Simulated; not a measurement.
SrHfN₂ (R-3m, No. 166, 4 atoms in the cell; start mp-9383), treated with PBE0 form with 35 % exact exchange (plane waves, PAW).

Settings: plane-wave cutoff 460 eV, 8×8×8 k mesh, Fermi–Dirac smearing 0.01 eV, scalar-relativistic PAW data made under PBE.

Cell (relaxed with PBEsol):

```yaml
crystal:
  lattice:
    - [1.65982, 0.95830, 5.86088]
    - [-1.65982, 0.95830, 5.86088]
    - [0.00000, -1.91660, 5.86088]
  atoms:
    - { symbol: Sr, position: [0.00000, 0.00000, 0.00000] }
    - { symbol: Hf, position: [0.50000, 0.50000, 0.50000] }
    - { symbol: N, position: [0.23313, 0.23313, 0.23313] }
    - { symbol: N, position: [0.76687, 0.76687, 0.76687] }
```

Task: Predict the band gap, smallest direct gap on the k points sampled and direct gap at Γ.

Result: 
* **band gap**: 2.50 eV (on the SCF k mesh)
* **smallest direct gap on the k points sampled**: 3.19 eV
* **direct gap at Γ**: 5.01 eV

Note: cell and atoms aren't relaxed at this level (pressure 2.1 GPa).

Spin–orbit coupling is not included.

A start named mp-… is a Materials Project structure, which need not be a measured phase.

The program is a code for electronic structure.
